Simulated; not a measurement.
**NaI: thickness series**

Take NaI in the rock salt structure (space group Fm-3m, No. 225) as the base.

```xyz
2
Lattice="0.0000 3.2645 3.2645 3.2645 0.0000 3.2645 3.2645 3.2645 0.0000" Properties=species:S:1:pos:R:3 pbc="T T T"
I      0.0000     0.0000     0.0000
Na     3.2645     3.2645     3.2645
```

Cartesian axes are those of the cell as printed.

Free-standing slabs (2 atom(s) a layer) normal to the z axis with 15 Å of vacuum; in-plane cell held at bulk.

Calculations: PBE, no spin-orbit coupling.

Notes on the quantities. excess energy per area of both faces: slab less bulk energy over the cell's area: twice a surface energy; layer's space group: with vacuum.

```csv
variant,band gap,thickness between the outermost nuclei,gap character,excess energy per area of both faces,layer's space group
base,3.58 eV,–,–,–,–
1 layer,3.64 eV,–,"indirect, M → Γ",–,P4/mmm (No. 123)
2 layers,3.82 eV,3.48 Å,___,0.16 J/m²,P4/nmm (No. 129)
3 layers,3.72 eV,6.65 Å,direct at Γ,0.18 J/m²,P4/mmm (No. 123)
4 layers,3.70 eV,9.95 Å,direct at Γ,0.18 J/m²,P4/nmm (No. 129)
5 layers,___,13.20 Å,direct at Γ,0.18 J/m²,P4/mmm (No. 123)
6 layers,___,16.47 Å,direct at Γ,0.18 J/m²,P4/nmm (No. 129)
7 layers,___,19.74 Å,direct at Γ,0.18 J/m²,P4/mmm (No. 123)
```

### Question
What belongs in the blanks?

### Answer

- 2 layers, gap character: indirect, k = (0, 0.286, 0) in the run's primitive reciprocal basis → Γ
- 5 layers, band gap: 3.66 eV
- 6 layers, band gap: 3.65 eV
- 7 layers, band gap: 3.63 eV

Slab and bulk use different k-meshes, which limits the precision of the excess energy. Spin-orbit coupling, missing from the scalar runs, can matter with I. No phonon test of stability was made. k-point labels follow each cell's own Brillouin zone.
